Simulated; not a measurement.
Al₃Sc at 300 K

System: Al3Sc (Cu3Au type, fully ordered), cell Sc8Al24, with the crystal as the starting point [in the run: it stayed crystalline; mean temperature 308 K (target 300 K); density 2.98 g/cm³].

Level of theory: PBE (plane waves, PAW).

```yaml
number_of_atoms: 32
time_step: 2.0 fs; target pressure 0 GPa
sampled_time: 3.8 ps (NVE); in preparation the cell's shape was held
plane_wave_cutoff: 420 eV
k-points: 2x2x2 mesh shifted by half a step
Fermi-Dirac width: 0.086 eV
spin: not polarised; no spin-orbit coupling
```

```yaml
mean_temperature: 308 K
mean_pressure: 0.05 GPa
volume_per_atom: 17.6 Å³
density: 2.98 g/cm³
first peak of g(Al-Al): 2.91 Å, height 7.1
first minimum of g(Al-Al): near 3.5 Å (within a stretch where g is nil)
first peak of g(Al-Sc): 2.91 Å, height 12.0
first minimum of g(Al-Sc): near 3.6 Å (within a stretch where g is nil)
coordination of Al (bonds up to Al-Al 3.54, Al-Sc 3.62 Å): 12.00 (12-fold 100 %)
coordination of Sc (bonds up to Al-Sc 3.62 Å): 12.00 (12-fold 100 %)
Al-Al-Sc angle: mean 90°, spread 30°, most frequent near 62°
Sc-Al-Sc angle: mean 119°, spread 40°, most frequent near 88°
Al-Al-Al angle: mean 102°, spread 38°, most frequent near 58°
Al-Sc-Al angle: mean 98°, spread 36°, most frequent near 62°
state: no diffusion is seen within 3.8 ps, and the crystal keeps its order
mean vibrational (phonon) frequency: 7.2 THz
list of vibrational (phonon) peaks (above a quarter of the tallest; of peaks within two resolution widths the taller alone): 5.2, 6.8, 8.9 THz (resolution 0.5 THz)
```

Preparation at the same level, by Langevin dynamics: warm 0.08 ps with the thermostat going from 600 K to 300 K; settle 0.91 ps at 300 K, volume free; hold 0.17 ps at 300 K. A crystal that survives a few picoseconds in a small periodic cell needn't be the stable phase at this temperature. On the run's last frame a denser k-mesh moved the forces by 0.023 eV/Å rms, the static pressure by -0.08 GPa and the free energy by 9 meV/atom, which is about how far such values are converged. Warnings of the run: stress scf threshold loose, symmetry auto disabled.

The cell is small and the run short, so the averages carry size and sampling errors.
